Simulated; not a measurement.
Consider this model of amorphous Li$_{3}$W$_{16}$O$_{48}$.

```
CELL_PARAMETERS angstrom
     10.11082     0.00000     0.00000
      0.00000    10.11082     0.00000
      0.00000     0.00000    10.11082
ATOMIC_POSITIONS crystal
  Li 0.92788 0.05763 0.43484
  Li 0.94937 0.57550 0.73971
  Li 0.99424 0.60977 0.23519
  W  0.15286 0.73010 0.94025
  W  0.20244 0.38240 0.28114
  W  0.51152 0.42135 0.78160
  W  0.51091 0.65408 0.97405
  W  0.18024 0.84491 0.39433
  W  0.37072 0.10086 0.23030
  W  0.60862 0.95774 0.49365
  W  0.83456 0.91119 0.78267
  W  0.65620 0.67531 0.25946
  W  0.16959 0.08976 0.90207
  W  0.84898 0.28000 0.87012
  W  0.63087 0.92794 0.07125
  W  0.78238 0.24094 0.22187
  W  0.49679 0.38402 0.41989
  W  0.32434 0.12384 0.64151
  W  0.21585 0.63492 0.66045
  O  0.98234 0.98634 0.73592
  O  0.57040 0.62484 0.80628
  O  0.47974 0.02917 0.35955
  O  0.92603 0.39421 0.76891
  O  0.51522 0.78157 0.14570
  O  0.67921 0.32223 0.34665
  O  0.47603 0.03857 0.09116
  O  0.32340 0.70864 0.99485
  O  0.56034 0.42680 0.58734
  O  0.02154 0.89851 0.43693
  O  0.92720 0.18239 0.29298
  O  0.78923 0.15189 0.76940
  O  0.07639 0.56998 0.58357
  O  0.88598 0.74673 0.80980
  O  0.25717 0.94883 0.26299
  O  0.28040 0.74929 0.52360
  O  0.18146 0.79227 0.75422
  O  0.69937 0.10147 0.15516
  O  0.25520 0.14730 0.04295
  O  0.13457 0.57725 0.83826
  O  0.49436 0.02440 0.61873
  O  0.71987 0.89613 0.64103
  O  0.39173 0.24413 0.52070
  O  0.14599 0.70591 0.29955
  O  0.04145 0.43680 0.31178
  O  0.44663 0.26728 0.26511
  O  0.03787 0.68541 0.05992
  O  0.77708 0.96922 0.95055
  O  0.32231 0.46204 0.40145
  O  0.55296 0.54007 0.33177
  O  0.82331 0.32683 0.06513
  O  0.18284 0.20149 0.73518
  O  0.67475 0.37284 0.84504
  O  0.60599 0.79598 0.40800
  O  0.64832 0.59393 0.08155
  O  0.57570 0.83408 0.92183
  O  0.73652 0.06038 0.44017
  O  0.81613 0.62601 0.29600
  O  0.34986 0.52061 0.69512
  O  0.12235 0.92340 0.96264
  O  0.31683 0.02093 0.80953
  O  0.44377 0.47503 0.94741
  O  0.20804 0.19843 0.29016
  O  0.23742 0.43455 0.12313
  O  0.74105 0.85049 0.18974
  O  0.24020 0.01728 0.53179
  O  0.00577 0.18444 0.92566
  O  0.44060 0.26261 0.76926
```

All values below come from PBE, scalar-relativistic without spin-orbit coupling (plane waves to 420 eV, PAW). Neutral PBE cell, which sets pressure and energy (the geometry was relaxed at the zone centre alone): sampling: a 2×2×2 Γ-centred mesh; Fermi-Dirac width 0.02 eV; collinear spin, started from a total moment of 1 μB. The usual formal charges leave 3 electrons over, so the level spacing at the Fermi energy parts defect or band states and needn't be the band gap. In the spin-polarised cell the level spacing at the Fermi energy can part levels of unlike spin.

A CHGNet melt-quench gave the starting glass, which DFT then relaxed. O atoms were pushed apart under 1.9 Å during the dynamics, to hinder bonds among them. The hot cell started wider than the set density and was brought back towards it in steps. It is the lowest in DFT energy of 2 quenches. It is a model cell: composition and starting density were chosen by hand, and all elements were melted together. No dispersion term was used. Its density started from a set value of 6.85 and ended at 5.99 g/cm³. Cooling (nominally 280 K/ps over its main leg) ran many orders faster than in experiment, which tends to leave more defects and strain. Values belong to this one cell and scatter from quench to quench. The volume was free in the relaxation, at fixed shape.

Give the pressure, the energy against reference phases and the spacing of the highest filled and lowest empty levels.


| Property | Value |
|---|---|
| Pressure on a 2×2×2 Γ-centred mesh | 0.06 GPa |
| Largest force and stress component on that mesh (the relaxation ran on the zone centre alone) | 0.49 eV/Å and 1.0 GPa |
| Energy relative to WO3 (P4/nmm) + Li2O (Fm-3m) + bcc W (lowest mix at this level among the phases computed, not always the ambient ones) | 0.097 eV/atom |
| Level spacing at the Fermi energy on a 2×2×2 Γ-centred mesh (PBE) | none: filled and empty levels overlap by 0.06 eV across the mesh |
| Net moment | 0.55 μB |

At PBE and the zone centre, how localised are the states just below and above the Fermi level (participation number: the atoms over which a state spreads)?

The highest filled state is spread over 17.3 atoms' worth, largest on W17, with weights by element (charge in smoothed Voronoi cells) W 0.64, O 0.36, Li 0.00. The lowest empty state is spread over 14.8 atoms' worth, largest on W9, with weights by element (charge in smoothed Voronoi cells) W 0.63, O 0.37, Li 0.00.

The spare electrons fill defect levels or the bottom of the conduction band, and the levels at the Fermi energy are partly filled.

Bonds are counted up to Li-Li 2.86 Å, Li-W 2.95 Å, Li-O 2.33 Å, W-W 3.04 Å, W-O 2.54 Å, O-O 1.58 Å. Two cations that share two anions don't count as bonded, nor two that share one unless they lie closer than Li-Li 2.78 Å, Li-W 2.87 Å, W-W 2.95 Å.

A PBE run started with 1 μB on atoms that lack a bond or may hold spare charge kept moments, at no lower energy.
